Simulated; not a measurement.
Starting structure for N on the 1x1 (0001) surface of hexagonal WC (cut with top plane W), one in a 3x3 cell, started at the site 'hollow W-W-W'.

Host crystal: hexagonal WC, a metal or without a clear band gap (PBE).

```yaml
crystal:
  lattice:
    - [8.76617, 0.00000, 0.00000]
    - [-4.38308, 7.59172, 0.00000]
    - [0.00000, 0.00000, 28.00000]
  atoms:
    - { symbol: W, position: [0.00000, 0.00000, 0.34912] }
    - { symbol: W, position: [0.00000, 0.33333, 0.34912] }
    - { symbol: W, position: [0.00000, 0.66667, 0.34912] }
    - { symbol: W, position: [0.33333, 0.00000, 0.34912] }
    - { symbol: W, position: [0.33333, 0.33333, 0.34912] }
    - { symbol: W, position: [0.33333, 0.66667, 0.34912] }
    - { symbol: W, position: [0.66667, 0.00000, 0.34912] }
    - { symbol: W, position: [0.66667, 0.33333, 0.34912] }
    - { symbol: W, position: [0.66667, 0.66667, 0.34912] }
    - { symbol: C, position: [0.22222, 0.11111, 0.39763] }
    - { symbol: C, position: [0.22222, 0.44444, 0.39763] }
    - { symbol: C, position: [0.22222, 0.77778, 0.39763] }
    - { symbol: C, position: [0.55556, 0.11111, 0.39763] }
    - { symbol: C, position: [0.55556, 0.44444, 0.39763] }
    - { symbol: C, position: [0.55556, 0.77778, 0.39763] }
    - { symbol: C, position: [0.88889, 0.11111, 0.39763] }
    - { symbol: C, position: [0.88889, 0.44444, 0.39763] }
    - { symbol: C, position: [0.88889, 0.77778, 0.39763] }
    - { symbol: W, position: [0.00000, 0.00000, 0.44911] }
    - { symbol: W, position: [0.00000, 0.33333, 0.44911] }
    - { symbol: W, position: [0.00000, 0.66667, 0.44911] }
    - { symbol: W, position: [0.33333, 0.00000, 0.44911] }
    - { symbol: W, position: [0.33333, 0.33333, 0.44911] }
    - { symbol: W, position: [0.33333, 0.66667, 0.44911] }
    - { symbol: W, position: [0.66667, 0.00000, 0.44911] }
    - { symbol: W, position: [0.66667, 0.33333, 0.44911] }
    - { symbol: W, position: [0.66667, 0.66667, 0.44911] }
    - { symbol: C, position: [0.22222, 0.11111, 0.50000] }
    - { symbol: C, position: [0.22222, 0.44444, 0.50000] }
    - { symbol: C, position: [0.22222, 0.77778, 0.50000] }
    - { symbol: C, position: [0.55556, 0.11111, 0.50000] }
    - { symbol: C, position: [0.55556, 0.44444, 0.50000] }
    - { symbol: C, position: [0.55556, 0.77778, 0.50000] }
    - { symbol: C, position: [0.88889, 0.11111, 0.50000] }
    - { symbol: C, position: [0.88889, 0.44444, 0.50000] }
    - { symbol: C, position: [0.88889, 0.77778, 0.50000] }
    - { symbol: W, position: [0.00000, 0.00000, 0.55089] }
    - { symbol: W, position: [0.00000, 0.33333, 0.55089] }
    - { symbol: W, position: [0.00000, 0.66667, 0.55089] }
    - { symbol: W, position: [0.33333, 0.00000, 0.55089] }
    - { symbol: W, position: [0.33333, 0.33333, 0.55089] }
    - { symbol: W, position: [0.33333, 0.66667, 0.55089] }
    - { symbol: W, position: [0.66667, 0.00000, 0.55089] }
    - { symbol: W, position: [0.66667, 0.33333, 0.55089] }
    - { symbol: W, position: [0.66667, 0.66667, 0.55089] }
    - { symbol: C, position: [0.22222, 0.11111, 0.60237] }
    - { symbol: C, position: [0.22222, 0.44444, 0.60237] }
    - { symbol: C, position: [0.22222, 0.77778, 0.60237] }
    - { symbol: C, position: [0.55556, 0.11111, 0.60237] }
    - { symbol: C, position: [0.55556, 0.44444, 0.60237] }
    - { symbol: C, position: [0.55556, 0.77778, 0.60237] }
    - { symbol: C, position: [0.88889, 0.11111, 0.60237] }
    - { symbol: C, position: [0.88889, 0.44444, 0.60237] }
    - { symbol: C, position: [0.88889, 0.77778, 0.60237] }
    - { symbol: W, position: [0.00000, 0.00000, 0.65088] }
    - { symbol: W, position: [0.00000, 0.33333, 0.65088] }
    - { symbol: W, position: [0.00000, 0.66667, 0.65088] }
    - { symbol: W, position: [0.33333, 0.00000, 0.65088] }
    - { symbol: W, position: [0.33333, 0.33333, 0.65088] }
    - { symbol: W, position: [0.33333, 0.66667, 0.65088] }
    - { symbol: W, position: [0.66667, 0.00000, 0.65088] }
    - { symbol: W, position: [0.66667, 0.33333, 0.65088] }
    - { symbol: W, position: [0.66667, 0.66667, 0.65088] }
    - { symbol: N, position: [0.11111, 0.22222, 0.71160] }
```

These are PBE (plane waves to 420 eV, PAW) values and carry that method's errors.

Slab: 64 atoms, 8.4 Å thick at the start under the adsorbate (thin: gaps and levels are the slab's own); k 4x4x1, smearing 0.1 eV, dipole-corrected; 27 atoms held, the rest relaxed; symmetry of the start imposed; no spin, no spin-orbit, no U, no dispersion correction. Held atoms (counted from 1): 1, 2, 3, 4, 5, 6, 7, 8, 9, 10, 11, 12, 13, 14, 15, 16, 17, 18, 19, 20, 21, 22, 23, 24, 25, 26, 27.

Q: Which atoms move most when this structure relaxes, how far, and what energy is gained?

A: the energy falls by 1.87 eV. At the end it is bonded to 3 W. In PBE it is, or lies within 0.03 eV of, the lowest of the starts that converged. Moves over a fifth of the largest (Å, atoms counted from 1):

| atom | Δx | Δy | Δz |
|---|---|---|---|
| N64 | 0.00 | 0.00 | -0.47 |

Path of the relaxation:

```tsv
step	E − E_final (eV)	largest force component (eV/Å)
1	1.874	4.978
2	0.533	3.504
3	0.038	0.430
4	0.008	0.189
5	0.003	0.123
6	0.000	0.012
7	0.000	0.012
```
